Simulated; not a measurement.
The parent structure is CuI in the zinc blende structure (space group F-43m, No. 216; a = 6.023 Å).

The other end (x = 1) is AgI in the zinc blende structure (space group F-43m, No. 216): 35.55 Å³/atom, gap 1.82 eV.

Method: r2SCAN (PAW, scalar-relativistic without spin-orbit coupling).

Ag replaces a fraction x of Cu; each row is one arrangement (x, atoms in the cell, starting space group or random), fully relaxed.

One change was made to it. Results:

| quantity | base | after |
|---|---|---|
| band gap | 1.67 eV | 1.53 eV |
| mixing energy | – | +16 meV/atom |
| volume per atom | 27.31 Å³ | 29.21 Å³ |
| mean first-shell distances | – | Cu–I 2.631 Å (end compound 2.608 Å), Ag–I 2.791 Å (end compound 2.848 Å) |

Question: Name the change that was made.
(A) x(Ag) = 0.25, 8 atoms, Amm2
(B) x(Ag) = 0.5, 4 atoms, P-4m2
(C) x(Ag) = 0.25, 8 atoms, P-4m2
(D) x(Ag) = 0.75, 8 atoms, Amm2

Answer: A, x(Ag) = 0.25, 8 atoms, Amm2. For comparison, the mixing energy in the other runs: x(Ag) = 0.25, 8 atoms, P-4m2 gives +6 meV/atom; x(Ag) = 0.5, 4 atoms, P-4m2 gives +10 meV/atom; x(Ag) = 0.75, 8 atoms, Amm2 gives +11 meV/atom.

Each cell is one ordered arrangement of few atoms, which overstates ordering effects compared with a random alloy. Spin-orbit coupling, missing from the scalar runs, can matter with I. No phonon test of stability was made. The final runs are not spin-polarised.
